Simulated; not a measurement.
Step 5 of the relaxation of Al vacancy in wurtzite AlN, charge −2: positions (Å) and forces (eV/Å). Computed with PBE, PAW (plane waves to 420 eV). 2×2×2 shifted k-points, spin-polarised from a moment of 1 μB. The relaxation began from the geometry relaxed at the charge before, with small random moves.

```
95
Lattice="9.3908 0.0000 0.0000 0.0000 10.8435 0.0000 0.0000 0.0000 10.0363" Properties=species:S:1:pos:R:3:forces:R:3 pbc="T T T"
Al     0.0014     3.6034     2.5239    0.0073   -0.0087   -0.1147
Al     1.5547     0.9158     2.5065   -0.0326   -0.0080   -0.1685
Al     1.5406     4.5031     4.9888   -0.0053    0.0545    0.0044
N      0.0024     1.8082     1.8468    0.0017   -0.0001    0.0556
N      0.0020     3.8134     4.3315    0.0106   -0.0361    0.0436
N      1.7486     0.7985     4.3352    0.0092    0.0280    0.0502
N      1.5841     4.5240     1.8766   -0.0255   -0.0316    0.0449
Al     0.0013     1.8068     9.9298    0.0054    0.0152    0.0373
Al     0.0022     3.5900     7.4742   -0.0117    0.0438    0.0654
Al     1.5481     0.9122     7.4898    0.0389   -0.0434    0.0712
Al     1.5643     4.5197    10.0178    0.0008    0.0269   -0.0150
N      0.0012     1.7980     7.1658    0.0077   -0.0005   -0.0263
N      0.0010     3.6561     9.4251    0.0043   -0.0608   -0.0104
N      1.6025     0.8796     9.4354   -0.0286    0.0311   -0.0308
N      1.5739     4.5280     6.9157    0.0090   -0.0213   -0.0286
Al     0.0021     7.2185     4.9975    0.0000    0.0119   -0.0100
Al     0.0021     9.0368     2.5000    0.0011   -0.0455   -0.0361
Al     1.5663     6.3107     2.5112    0.0140    0.0250   -0.0459
Al     1.5656     9.9505     5.0026    0.0070   -0.0761    0.0054
N      0.0018     7.2188     1.9024    0.0020    0.0198    0.0393
N      0.0020     9.0262     4.4110    0.0013    0.0225    0.0132
N      1.5906     6.3524     4.4174   -0.0020   -0.0341    0.0167
N      1.5632     9.9221     1.8852    0.0102    0.0559    0.0449
Al     0.0021     7.2287    10.0260    0.0026   -0.0192   -0.0180
Al     0.0012     9.0398     7.5081    0.0260   -0.0267   -0.0043
Al     1.5674     6.3216     7.5059   -0.0061    0.0075    0.0186
Al     1.5713     9.9392    10.0223    0.0003   -0.0324   -0.0033
N      0.0021     7.2272     6.9172   -0.0073    0.0010   -0.0083
N      0.0030     9.0305     9.4219   -0.0141    0.0315   -0.0025
N      1.5707     6.3357     9.4219   -0.0061   -0.0136    0.0025
N      1.5716     9.9250     6.9209   -0.0181    0.0352   -0.0155
Al     3.1052     1.8172     5.0052    0.0352    0.0407    0.0068
Al     3.1264     3.6127     2.4937    0.0239    0.0257   -0.0194
Al     4.6979     0.9192     2.5086   -0.0038    0.0045   -0.0233
Al     4.6983     4.5111     5.0007   -0.0250    0.0431    0.0146
N      3.1422     1.8197     1.8797   -0.0118   -0.0281    0.0498
N      3.1372     3.6269     4.4066   -0.0017   -0.0301   -0.0060
N      4.6980     0.9211     4.4155   -0.0017    0.0021    0.0031
N      4.6971     4.5236     1.8972    0.0062   -0.0281    0.0274
Al     3.1333     1.8035    10.0180   -0.0013    0.0215    0.0019
Al     3.1240     3.6131     7.5040   -0.0054    0.0139    0.0152
Al     4.6973     0.9143     7.5037   -0.0227   -0.0588    0.0154
Al     4.6972     4.5105    10.0220   -0.0065    0.0285    0.0130
N      3.1363     1.8124     6.9205    0.0010    0.0009   -0.0128
N      3.1342     3.6168     9.4171   -0.0014   -0.0216   -0.0123
N      4.6967     0.8999     9.4184    0.0074    0.0304   -0.0134
N      4.6966     4.5205     6.9192    0.0119   -0.0394   -0.0307
Al     3.1417     7.2289     5.0105    0.0018    0.0035   -0.0053
Al     3.1266     9.0454     2.5093   -0.0097   -0.0404   -0.0113
Al     4.6971     6.3249     2.5011   -0.0033    0.0182   -0.0537
Al     4.6977     9.9586     4.9955   -0.0129   -0.0316    0.0091
N      3.1335     7.2310     1.9016   -0.0058    0.0104    0.0291
N      3.1492     9.0158     4.4176   -0.0043    0.0399    0.0076
N      4.6970     6.3183     4.4119    0.0098   -0.0328    0.0254
N      4.6976     9.9453     1.9057    0.0041    0.0278    0.0069
Al     3.1321     7.2295    10.0283    0.0060   -0.0218   -0.0061
Al     3.1331     9.0404     7.5113    0.0094   -0.0280    0.0128
Al     4.6972     6.3192     7.5168   -0.0060    0.0256    0.0399
Al     4.6973     9.9467    10.0270   -0.0030   -0.0365   -0.0064
N      3.1397     7.2288     6.9273   -0.0050    0.0021   -0.0129
N      3.1410     9.0286     9.4272   -0.0055    0.0420   -0.0066
N      4.6966     6.3220     9.4318    0.0047   -0.0117   -0.0147
N      4.6966     9.9432     6.9176    0.0101    0.0365   -0.0138
Al     6.2904     1.8179     5.0035   -0.0530    0.0347    0.0328
Al     6.2682     3.6130     2.4949   -0.0243    0.0317   -0.0410
Al     7.8412     0.9144     2.5011    0.0157    0.0062   -0.1083
Al     7.8557     4.5034     4.9887   -0.0129    0.0658    0.0143
N      6.2530     1.8205     1.8798    0.0105   -0.0343    0.0313
N      6.2581     3.6276     4.4070    0.0158   -0.0353   -0.0023
N      7.6449     0.7978     4.3327    0.0112   -0.0001    0.0431
N      7.8104     4.5242     1.8765    0.0174   -0.0298    0.0524
Al     6.2607     1.8043    10.0170   -0.0053    0.0212    0.0104
Al     6.2701     3.6116     7.5015    0.0040    0.0577    0.0499
Al     7.8461     0.9119     7.4885   -0.0501   -0.0462    0.0933
Al     7.8291     4.5207    10.0180    0.0017    0.0277   -0.0275
N      6.2565     1.8123     6.9215    0.0358   -0.0130   -0.0565
N      6.2594     3.6182     9.4161    0.0109   -0.0397   -0.0167
N      7.7911     0.8788     9.4356    0.0320    0.0360   -0.0378
N      7.8205     4.5293     6.9160   -0.0064   -0.0517   -0.0410
Al     6.2530     7.2286     5.0107   -0.0137    0.0061   -0.0077
Al     6.2689     9.0448     2.5100   -0.0060   -0.0418   -0.0275
Al     7.8281     6.3110     2.5115   -0.0148    0.0205   -0.0572
Al     7.8297     9.9487     5.0036   -0.0133   -0.0431   -0.0241
N      6.2605     7.2301     1.9011    0.0112    0.0262    0.0373
N      6.2451     9.0161     4.4177    0.0199    0.0273    0.0126
N      7.8038     6.3528     4.4170    0.0086   -0.0354    0.0258
N      7.8312     9.9214     1.8843   -0.0018    0.0459    0.0362
Al     6.2614     7.2298    10.0278   -0.0013   -0.0234   -0.0047
Al     6.2603     9.0400     7.5109   -0.0125   -0.0225    0.0171
Al     7.8271     6.3214     7.5061    0.0068    0.0248    0.0200
Al     7.8237     9.9380    10.0207   -0.0027   -0.0312    0.0069
N      6.2542     7.2289     6.9276    0.0136   -0.0037   -0.0194
N      6.2529     9.0288     9.4266    0.0122    0.0357   -0.0083
N      7.8240     6.3375     9.4218   -0.0036   -0.0313    0.0054
N      7.8229     9.9236     6.9208   -0.0023    0.0548   -0.0125
```

The cell's energy here lies 0.004 eV above the relaxed end, reached after 7 steps.
